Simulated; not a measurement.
**Thickness series in Bi2Se3**

Start from Bi2Se3 in the Bi2Te3 type structure (space group R-3m, No. 166).

```xyz
5
Lattice="2.0722 1.1964 9.4818 -2.0722 1.1964 9.4818 0.0000 -2.3928 9.4818" Properties=species:S:1:pos:R:3 pbc="T T T"
Bi     0.0000     0.0000    11.4032
Bi     0.0000     0.0000    17.0423
Se     0.0000     0.0000     0.0000
Se     0.0000     0.0000     5.9884
Se     0.0000     0.0000    22.4571
```

Free-standing slabs (5 atom(s) a layer) normal to the stacking axis with 15 Å of vacuum; in-plane cell relaxed.

Levels (PAW, earlier PAW set): PBE-D3(BJ) (420 eV, no SOC); r2SCAN+rVV10 (500 eV, no spin-orbit coupling).

The base cell above is that of PBE-D3(BJ); each level relaxes its own structures.

| case | thickness between the outermost nuclei, PBE-D3(BJ) | thickness between the outermost nuclei, r2SCAN+rVV10 |
|---|---|---|
| 1 layer | 7.04 Å | 7.00 Å |
| 2 layers | 16.53 Å | 16.76 Å |
| 3 layers | 26.00 Å | 26.50 Å |
| 4 layers | 35.48 Å | 36.25 Å |

The two levels differ by at most about 0.78 Å. They put the cases in the same order.

Whether these cells are dynamically stable was not tested.
